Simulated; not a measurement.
# ScCl3: element substitutions

Start from ScCl$_{3}$ (space group R-3, No. 148; layered, stacked along the Cartesian z axis).

```cif
data_Cl18Sc6
_chemical_formula_sum 'Sc6 Cl18'
_space_group_name_H-M_alt 'R-3 :H'
_space_group_IT_number 148
_space_group_name_Hall '-R 3'
_cell_length_a 6.34957
_cell_length_b 6.34957
_cell_length_c 17.58147
_cell_angle_alpha 90.000
_cell_angle_beta 90.000
_cell_angle_gamma 120.000
loop_
_atom_site_label
_atom_site_type_symbol
_atom_site_symmetry_multiplicity
_atom_site_Wyckoff_symbol
_atom_site_fract_x
_atom_site_fract_y
_atom_site_fract_z
_atom_site_occupancy
Sc1 Sc 6 c 0.00000 0.00000 0.33342 1
Cl1 Cl 18 f 0.35617 0.00045 0.08032 1
```
(The calculation used a cell of 8 atoms; values per cell refer to that cell.)

Each row replaces one element on all its sites; cell and atoms are relaxed.

All numbers come from r2SCAN+rVV10, no spin-orbit coupling, earlier PAW set.

| change | band gap | shortest interatomic distance | density | space group |
|---|---|---|---|---|
| base | 4.09 eV | 2.487 Å | 2.46 g/cm³ | R-3 (No. 148) |
| Sc → Be | zero | (withheld) | 2.51 g/cm³ | R-3 (No. 148) |
| Cl → F | (withheld) | 2.019 Å | 2.85 g/cm³ | R-3 (No. 148) |
| Cl → S | zero | 2.688 Å | 3.39 g/cm³ | R-3c (No. 167) |

### Question
Complete the table.

### Answer

- Sc → Be, shortest interatomic distance: 2.219 Å
- Cl → F, band gap: 7.23 eV

BeCl3 is a hypothetical compound (the ordinary chloride is BeCl2) and was run ferromagnetic; other magnetic orders were not ruled out. Stability against distortions was not tested. As relaxed here, ScF3 and ScS3 are hypothetical phases, not in the database extracts checked. Spin-polarised in the final run: BeCl3; the other runs are not. ScS3 has a high density of states at the Fermi level and may be magnetic at this level.
